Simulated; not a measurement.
InAlN2 (model structure, started from the ScAlN2 type, P3m1, No. 156, 4 atoms in the cell) was calculated with dielectric-dependent PBEsol hybrid (plane waves, PAW).

Numerical settings: plane-wave cutoff 460 eV, 9×9×6 k mesh (along the axes of the cell as run), Fermi–Dirac smearing 0.01 eV, exact-exchange fraction 0.159 as found, scalar-relativistic PAW data made under PBE.

Cell (relaxed with PBEsol):

```cif
data_AlInN2
_chemical_formula_sum 'In1 N2 Al1'
_space_group_name_H-M_alt 'P 1'
_space_group_IT_number 1
_cell_length_a 3.30645
_cell_length_b 3.30645
_cell_length_c 5.44700
_cell_angle_alpha 90.000
_cell_angle_beta 90.000
_cell_angle_gamma 120.000
loop_
_space_group_symop_operation_xyz
  'x, y, z'
loop_
_atom_site_label
_atom_site_type_symbol
_atom_site_fract_x
_atom_site_fract_y
_atom_site_fract_z
_atom_site_occupancy
In1 In 0.33333 0.66667 0.00742 1
N1 N 0.33333 0.66667 0.40677 1
Al1 Al 0.66667 0.33333 0.50660 1
N2 N 0.66667 0.33333 0.84922 1
```

Task: What does this level give for the band gap?

Result: 
- band gap: 2.04 eV (on the SCF k mesh)

Note: the relaxation could raise the start's symmetry but not lower it, so the cell can be a saddle point; cell and atoms aren't relaxed at this level (pressure -2.6 GPa).

Spin–orbit coupling is not included.

The computed numbers hold no vibrational or temperature effects.

A model structure was made by putting elements into a prototype or built by hand; it is no filed structure, need not be a known phase, and can be a saddle point held by its symmetry.
